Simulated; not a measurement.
Amorphous alumina (Al$_{96}$O$_{144}$), 240 atoms at 3.04 g/cm³, one PBE-relaxed geometry, zone centre. Methods: PBE, scalar-relativistic without spin-orbit coupling; r2SCAN, scalar-relativistic without spin-orbit coupling. Plane waves to 420 eV (r2SCAN 500 eV). At PBE the levels at the filled edge of the gap are localised (band-tail or defect states), and the nearest spread-out levels lie 4.1 eV apart at the zone centre. All rungs ran without spin polarisation.

A CHGNet melt-quench gave the starting glass, which DFT then relaxed. O atoms were pushed apart under 1.9 Å during the dynamics, to hinder bonds among them. The hot cell started wider than the set density and was brought back towards it in steps. It is the lowest in DFT energy of 8 quenches. It is a model cell: composition and starting density were chosen by hand, and all elements were melted together. No dispersion term was used. Its density started from a set value of 2.99 and ended at 3.04 g/cm³. The quench (nominally 380 K/ps over its main leg) was far faster than any real one, so the model tends to hold more defects than a real film. Values belong to this one cell and scatter from quench to quench. Volume and shape were free in the relaxation.

The relaxation ran on the zone centre alone. At PBE the level gap is 2.78 eV on a 2×2×2 Γ-centred mesh, and the spacing at the zone centre alone 2.78 eV.

Question: What zone-centre spacing does r2SCAN give, roughly?

Answer: 3.39 eV (+0.61 eV against PBE).

The highest filled and the lowest empty state spread over these numbers of atoms (participation numbers): PBE: 2.0 and 191.9; r2SCAN: 2.0 and 187.3.
